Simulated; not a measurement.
Ni on the Ga site + N vacancy in wurtzite GaN (start: the Ga site; N 1.97 Å away; 96-site cell, 2×2×2 shifted sampling). Computed with PBE, PAW (plane waves to 420 eV). Total energies of the localised charge states, counted from that of charge +2, and their image corrections (point charge with alignment); the host's valence-band maximum lies at 9.259 eV on the cells' energy zero and its gap is 1.71 eV.

```csv
charge,moment (μB),E − E(first) (eV),correction (eV)
+2,2.0,0.000,0.456
+1,3.0,9.972,0.079
0,2.0,19.861,0.003
−1,1.0,30.341,0.249
```

**Question.** Derive the transition levels above the valence-band maximum and say which of them are thermodynamic.

**Answer.** A level is the Fermi energy at which two charges have equal formation energy: ε(q/q′) = [E(q′) + corr(q′) − E(q) − corr(q)] / (q − q′) − E_VBM.
ε(+2/+1) = [(9.972 + 0.079) − (0.000 + 0.456)] / 1 − 9.259 = 0.34 eV
ε(+1/0) = [(19.861 + 0.003) − (9.972 + 0.079)] / 1 − 9.259 = 0.55 eV
ε(0/−1) = [(30.341 + 0.249) − (19.861 + 0.003)] / 1 − 9.259 = 1.47 eV
Thermodynamic levels at least 0.1 eV inside the gap: (+2/+1) at 0.34 eV; (+1/0) at 0.55 eV; (0/−1) at 1.47 eV. They hold to tenths of an eV in this cell. Charges with a result: +2, +1, 0, −1. Others weren't obtained, and one of them could lie lower, also by skipping a charge. The geometries come from one start. Flagged in the runs: a host whose relaxation on this sampling wasn't shown to rest, a strain field that reaches the edge of the cell.
